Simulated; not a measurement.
Unnamed-code run on ZnCo (P3m1, 2 atoms in the cell): self-consistent single point.

Method: PBEsol, default PAW files made with PBE (plane waves; the unnamed code).

```yaml
crystal:
  lattice:
    - [2.62026, 0.00000, 0.00000]
    - [-1.31013, 2.26921, 0.00000]
    - [0.00000, 0.00000, 4.19254]
  atoms:
    - { symbol: Zn, position: [0.66667, 0.33333, 0.01193] }
    - { symbol: Co, position: [0.00000, 0.00000, 0.50000], spin: 3.0 }
```
(The spins are starting values, not results.)

Reference input (self-consistent single point, DFT, PBEsol, plane waves, default PAW files made with PBE): basis.ecutwfc = 420 eV; kpoints.mp_grid.grid = 14 14 8; hamiltonian.xc = pbesol; hamiltonian.pseudopotentials = {kind: paw} (the program's default PAW files); magnetization.spin_polarized = true; scf.occupations.method = gaussian; scf.occupations.width = 0.1 eV. This run's input differs from it in these lines:

Unnamed-code input:
```diff
@@ -12,3 +12,3 @@
 kpoints:
-  mp_grid: { grid: [14, 14, 8] }
+  mp_grid: { grid: [23, 23, 13] }
 hamiltonian:
@@ -19,3 +19,3 @@
 scf:
-  occupations: { method: gaussian, width: 0.1 }
+  occupations: { method: gaussian, width: 0.3 }
 output:
```

The program printed (abridged):

```
SCF iter   1: F=—  HF=-8373.803035 eV  |F-HF|=—  |Δ(HF+E_count)|=         —  Δρ=1.20e-1 (↑1.20e-1 ↓9.70e-2)  dr2=2.22e0  dr2_m=2.27e0  M=1.629 μB ∫|m|=1.782 μB  β_m=0.30  ethr=3.10e-3  ⟨swp⟩=4.7  Hψ=102689  notcnv=0
Mixer restart at iter 1: flushing history
all-band conjugate gradients solve this SCF's bands
preconditioner: auto → none
   [... lines left out ...]
SCF iter  13: F=—  HF=-8373.822448 eV  |F-HF|=—  |Δ(HF+E_count)|=  4.26e-10  Δρ=5.95e-6 (↑2.56e-6 ↓5.95e-6)  dr2=1.18e-8  dr2_m=8.49e-10  M=1.345 μB ∫|m|=1.551 μB  β_m=0.83  ethr=3.70e-10  ⟨swp⟩=2.2  Hψ=39303  notcnv=0  defer=544
SCF iter  14: F=-8373.822448 eV  HF=-8373.822448 eV  |F-HF|=7.39e-10  |Δ(HF+E_count)|=   1.07e-9  Δρ=1.54e-6 (↑3.53e-7 ↓1.54e-6)  dr2=8.25e-10  dr2_m=9.22e-11  M=1.345 μB ∫|m|=1.551 μB  ethr=4.05e-11  ⟨swp⟩=4.4  Hψ=89804  notcnv=0
SCF 1 converged in 14 iterations: F = -8373.822448 eV  dr2 = 8.25e-10
Magnetization: 1.3448 μB (15.1724 up, 13.8276 down)
Absolute magnetization: 1.5514 μB (∫|ρ↑−ρ↓|, with the PAW one-centre terms)
Spin contamination: 0.0437 ħ² per cell (⟨S²⟩ above its minimum at these occupations)
Per-site moments (μB) at R_I (Å): [(-0.025524799420036225, 1.0497129941319023), (1.4392134887761958, 1.0497129941319023)]
Free energy (F): -8373.822448 eV
Internal energy: -8373.725253 eV  (E = F + TS)
E sigma→0 (E₀):  -8373.773851 eV
Entropy (-TS):   -0.097195 eV (-48.597 meV/atom)
Fermi energy:    14.542938 eV
--- Forces (eV/Å), atoms counted from 1 ---
  atom   1  Zn     0.00000000     0.00000000    -0.34745132
  atom   2  Co    -0.00000000    -0.00000000     0.34745066
--- Stress (GPa, compression-positive) ---
       -9.744782      -0.000000       0.000000
       -0.000000      -9.744782       0.000000
        0.000000       0.000000      -8.971668
  P = ⅓ Tr σ = -9.4871 GPa (-94.871 kbar)
  The stress holds the Pulay correction. Without it, at fixed plane waves, as pw.x and ABINIT print it: P = -9.6306 GPa
```

The run converged in 14 iterations. Against the reference run the free energy drops by 21.9 meV/atom, the pressure goes from -9.73 to -9.49 GPa, the largest force moves little (0.344 to 0.347 eV/Å) and the size of the net moment hardly changes (0.68 to 0.67 μB/atom).

The starting cell comes from a database of computed structures (which also holds hypothetical and non-ambient phases and stackings), without a prior relaxation at this level. Its lattice was rescaled by up to half a per cent. One atom was moved a little off its site on purpose. With one magnetic atom in the cell only a parallel order is possible. With a pressure of about -9 GPa the cell is away from its equilibrium volume at this level. The unnamed code's pressure includes its estimate of the finite-basis (Pulay) stress.

Cost on one core of a shared machine: roughly 2 min.
